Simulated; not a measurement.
# Response to strain and stress in Ta

Consider Ta in the bcc (W type) structure (space group Im-3m, No. 229; a = 3.321 Å; relaxed with 0.1 eV smearing). Axes: x, y, z lie along the cube axes.

Strains are applied to the cell and any free atomic positions relax; under biaxial strain the out-of-plane vector relaxes too; under stress the whole cell relaxes.

Calculations: plane-wave PAW DFT at the PBE level (unnamed code 420 eV), scalar-relativistic without spin-orbit coupling, earlier PAW set.

Candidates:
(a) uniaxial stress, 2 GPa compression along x
(b) biaxial strain +2.14 %, plane normal [001], relaxed out of plane
(c) biaxial strain −0.25 %, plane normal [111], relaxed out of plane
(d) isotropic strain −1.22 %
(e) uniaxial strain ε_xx = −1.32 %

Notes on the quantities. energy relative to the base: free energy F.

Question: Order them by energy relative to the base, highest first.

Answer: (d) isotropic strain −1.22 % (+15 meV/atom), (b) biaxial strain +2.14 %, plane normal [001], relaxed out of plane (+11 meV/atom), (e) uniaxial strain ε_xx = −1.32 % (+2.7 meV/atom), (a) uniaxial stress, 2 GPa compression along x (+1.6 meV/atom), (c) biaxial strain −0.25 %, plane normal [111], relaxed out of plane (+0.2 meV/atom)

Stability under load was not tested beyond the relaxation. All final runs are without spin polarisation.
